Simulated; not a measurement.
Start from HgSe in the zinc blende structure (space group F-43m, No. 216).

```yaml
crystal:
  lattice:
    - [0.00000, 3.06639, 3.06639]
    - [3.06639, 0.00000, 3.06639]
    - [3.06639, 3.06639, 0.00000]
  atoms:
    - { symbol: Hg, position: [0.00000, 0.00000, 0.00000] }
    - { symbol: Se, position: [0.25000, 0.25000, 0.25000] }
```

Cartesian axes are those of the cell as printed.

Method: DFT with PBEsol, PAW potentials and a 420 eV plane-wave cutoff, no spin-orbit coupling.

For the base:

The shortest interatomic distance is 2.656 Å and the pressure is 0.0 GPa. At this level the base has no gap: the highest filled and lowest empty bands touch at Γ.

Modification: biaxial strain +0.50 %, plane normal [001], relaxed out of plane (Cartesian); in-plane vectors clamped, the third vector and the atoms free.

Problem. Predict the new valley order, shortest interatomic distance, energy relative to the base and pressure.

Solution. The valley order (the lowest conduction-band minima on the path, energy above the VBM, named in the base's zone) is Γ 0.04 eV; L along [1-1-1] 1.04 eV; the shortest interatomic distance rises by 0.002 Å (2.656 Å → 2.658 Å); the energy is nearly the same; the pressure (mean of the normal stresses, compression positive) falls slightly (0.0 GPa → -0.1 GPa), since the clamped in-plane vectors are under tension. The small energy at Γ is a splitting of the bands that touch in the base, not an ordinary semiconductor's gap.

Spin-orbit coupling, missing from the scalar runs, splits the same bands at Γ by far more than this strain does, so the value at Γ holds only without it. Stability against distortions was not tested. All final runs are without spin polarisation.
